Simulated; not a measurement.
Response to strain in BaFeO3

The parent structure is BaFeO3 in the cubic perovskite structure (space group Pm-3m, No. 221; ferromagnetic).

```yaml
crystal:
  lattice:
    - [3.88483, 0.00000, 0.00000]
    - [0.00000, 3.88483, 0.00000]
    - [0.00000, 0.00000, 3.88483]
  atoms:
    - { symbol: Ba, position: [0.00000, 0.00000, 0.00000] }
    - { symbol: Fe, position: [0.50000, 0.50000, 0.50000] }
    - { symbol: O, position: [0.00000, 0.50000, 0.50000] }
    - { symbol: O, position: [0.50000, 0.00000, 0.50000] }
    - { symbol: O, position: [0.50000, 0.50000, 0.00000] }
```

Cartesian axes are those of the cell as printed.

Strains are applied to the cell and any free atomic positions relax; under biaxial strain the out-of-plane vector relaxes too.

The values are results of PBEsol (plane waves to 420 eV, PAW, without spin-orbit coupling), not measurements.

Notes on the quantities. pressure: mean of the normal stresses, compression positive; energy relative to the base: free energy F.

```tsv
change	pressure	largest site moment	energy relative to the base	shortest interatomic distance
base	0.0 GPa	2.65 μB	0 meV/atom	1.942 Å
biaxial strain −4.11 %, plane normal [110], relaxed out of plane	11.3 GPa	2.48 μB	+47 meV/atom	1.863 Å
isotropic strain −1.13 %	5.8 GPa	2.56 μB	+6.8 meV/atom	1.920 Å
isotropic strain +0.23 %	-1.0 GPa	2.68 μB	+0.3 meV/atom	1.947 Å
tensor shear ε_xy = +0.98 %	0.0 GPa	2.65 μB	+1.7 meV/atom	1.942 Å
```

Without a gap, meshes like the base's 12×12×12 leave anisotropic stresses uncertain by several tenths of a GPa, and small strain energies with them. No phonon test of stability was made. No Hubbard U is applied and the magnetic state is the run's own (BaFeO3 ferromagnetic); small cells can't hold the antiferromagnetic order that many such compounds have, so gaps and moments can be off. Many cubic perovskites are stable only at high temperature; tilts and polar distortions were not tested.

The program is a quantum-chemistry and plane-wave code.
